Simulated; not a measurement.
Subject: the energy of the reaction as written. Reaction: 2 cell B + N2 (gas) → cell A. Negative: the products are lower in energy.

Cell A: a slab of Mo (bcc, Im-3m) cut along (110), 16 atoms, oblique cell of 6.32 × 2.74 Å (14.1 Å²), symmetry Pm within 0.02 Å, 15.6 Å thick under 17 Å of vacuum, in-plane vectors held at the crystal's; planes from bottom to top: N | Mo2 × 7 | N; added, foreign or displaced atoms, above the top plane and below the bottom plane: two times N bound to 3 Mo at 1.93–2.05 Å; spin state with PBE: run without spin, k-point mesh 9×21×1.
```yaml
crystal:
  lattice:
    - [6.32217, 0.00000, 0.00000]
    - [1.58054, 2.23523, 0.00000]
    - [0.00000, 0.00000, 32.09427]
  atoms:
    - { symbol: Mo, position: [0.99468, 0.03949, 0.28936] }
    - { symbol: Mo, position: [0.49837, 0.96925, 0.29172] }
    - { symbol: Mo, position: [0.75068, 0.99647, 0.36117] }
    - { symbol: Mo, position: [0.24897, 0.99763, 0.36012] }
    - { symbol: Mo, position: [0.99895, 0.99533, 0.43046] }
    - { symbol: Mo, position: [0.49841, 0.00662, 0.43041] }
    - { symbol: Mo, position: [0.74850, 0.00243, 0.50000] }
    - { symbol: Mo, position: [0.24910, 0.99968, 0.50000] }
    - { symbol: Mo, position: [0.99895, 0.99533, 0.56954] }
    - { symbol: Mo, position: [0.49841, 0.00662, 0.56959] }
    - { symbol: Mo, position: [0.75068, 0.99647, 0.63883] }
    - { symbol: Mo, position: [0.24897, 0.99763, 0.63988] }
    - { symbol: Mo, position: [0.99468, 0.03949, 0.71064] }
    - { symbol: Mo, position: [0.49837, 0.96925, 0.70828] }
    - { symbol: N, position: [0.19864, 0.24416, 0.74259] }
    - { symbol: N, position: [0.19864, 0.24416, 0.25741] }
```

Cell B: a slab of Mo (bcc, Im-3m) cut along (110), 7 atoms, oblique cell of 3.16 × 2.74 Å (7.1 Å²), symmetry Cmmm within 0.02 Å, 13.2 Å thick under 16 Å of vacuum, in-plane vectors held at the crystal's; planes from bottom to top: Mo × 7; all atoms within 0.5 Å of the crystal's sites, in a cell too small to show a reconstruction; spin state with PBE: run without spin, k-point mesh 18×21×1.
```
Mo
1.0
    3.16109     0.00000     0.00000
    1.58054     2.23523     0.00000
    0.00000     0.00000    29.41135
Mo
7
Direct
  0.00000   0.00000   0.27513
  0.50000   0.00000   0.34756
  0.00000   0.00000   0.42396
  0.50000   0.00000   0.50000
  0.00000   0.00000   0.57604
  0.50000   0.00000   0.65244
  0.00000   0.00000   0.72487
```

Reference: an isolated N2 molecule (singlet) in a box of 11 × 11 × 13 Å.

Computed with an electronic-structure code (plane waves, PAW), the program's default PAW set, cutoff 420 eV, 500 eV for r2SCAN. The structures are at rest with PBE, within the held lattices; other levels are single points on them. Neutral cells; Fermi-Dirac smearing of at most 0.10 eV in the solids, energies taken to zero width. The lattices are those relaxed with PBE, so at other levels the solids can be strained, which adds to the spread. A dispersion term (D3(BJ), or D4 for r2SCAN) was computed beside these levels and is taken off wherever the name lacks it. The PAW files were made for PBE and serve at the other functionals too. Space groups of crystals are read within 0.01 Å. Static lattices, no vibrational contributions. No structure search was made; lower ones may exist. No Hubbard U is applied. Values are for these cell sizes. Cell A has symmetry Pm within 0.02 Å and got no random move, so less symmetric positions, which may lie lower, weren't tried.

Task: What value does r2SCAN give?

Result: -3.04 eV, for 2 cell B + N2 (gas) → cell A.

Task: List the value at the remaining levels and say how far they part.

Result: 
| Method | value (eV) | less r2SCAN |
|---|---|---|
| PBE | -2.64 | 0.40 |

The levels shown span 0.40 eV, from r2SCAN (-3.04) to PBE (-2.64).

The program is a first-principles code.
